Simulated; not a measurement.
Start from Re in the hcp (Mg type) structure (space group P6_3/mmc, No. 194; a = 2.775 Å, c = 4.483 Å). Axes: x lies along a and z along c of the hexagonal cell.

The values are results of Kohn–Sham DFT with the PBE functional, run with PAW and 420 eV plane waves, without spin-orbit coupling, not measurements.

Base values:

The shortest interatomic distance is 5.207 bohr.

Now apply this change: a free-standing slab of 4 layers (4 atoms, 1 a layer) is cut normal to the z axis, with 15 Å of vacuum and the in-plane cell held at bulk.

### Question
Estimate the effect on the excess energy per area of both faces.

### Answer
The excess energy per area of both faces (slab less bulk energy over the cell's area: twice a surface energy) comes out as 5.2 J/m² (uncertain by up to 0.10 J/m²).

### Question
How does this affect the shortest interatomic distance?

### Answer
The shortest interatomic distance decreases by 0.2165 bohr (5.207 bohr → 4.990 bohr).

### Question
How does this affect the change of the spacing d23 from its bulk value of 2.241 Å?

### Answer
The change of the spacing d23 from its bulk value of 2.241 Å is +4.4 %.

The excess energy carries the mismatch between the slab's and the bulk's meshes. No phonon test of stability was made. The final runs are not spin-polarised.
